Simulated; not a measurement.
## Pressure series in ZrS2

Consider ZrS$_{2}$ in the CdI2 type structure (space group P-3m1, No. 164; layered, stacked along the Cartesian z axis).

```yaml
crystal:
  lattice:
    - [3.57808, 0.00000, 0.00000]
    - [-1.78904, 3.09871, 0.00000]
    - [0.00000, 0.00000, 5.54013]
  atoms:
    - { symbol: Zr, position: [0.00000, 0.00000, 0.00000] }
    - { symbol: S, position: [0.33333, 0.66667, 0.26473] }
    - { symbol: S, position: [0.66667, 0.33333, 0.73527] }
```

Cell and atoms are relaxed at each pressure.

The values are results of PBEsol-D3(BJ) (PAW, spin-orbit coupling left out), not measurements.

Notes on the quantities. enthalpy: H = E + PV relative to the base's energy.

| variant | c/a ratio | band gap | enthalpy | shortest interatomic distance |
|---|---|---|---|---|
| base | 1.548 | 0.29 eV | – | 2.534 Å |
| pressure −1 GPa | 1.563 | 0.43 eV | -0.13 eV/atom | 2.539 Å |
| pressure 0.3 GPa | 1.545 | 0.26 eV | +0.04 eV/atom | 2.532 Å |
| pressure 0.7 GPa | 1.541 | 0.21 eV | +0.09 eV/atom | 2.530 Å |
| pressure 1.5 GPa | 1.535 | 0.13 eV | +0.19 eV/atom | 2.525 Å |
| pressure 3 GPa | 1.528 | zero | +0.37 eV/atom | 2.518 Å |
| pressure 5 GPa | 1.523 | zero | +0.61 eV/atom | 2.508 Å |
| pressure 7.5 GPa | 1.521 | zero | +0.90 eV/atom | 2.497 Å |
| pressure 10 GPa | 1.522 | zero | +1.18 eV/atom | 2.488 Å |

The mesh was chosen for an insulator and is coarse for the gapless case. Load acts through the strain it causes; cell and atoms are relaxed under it. Stability against distortions was not tested. No other phases were tried under pressure. The final runs are not spin-polarised. The zero or small gap of ZrS2 can change with the level of theory.
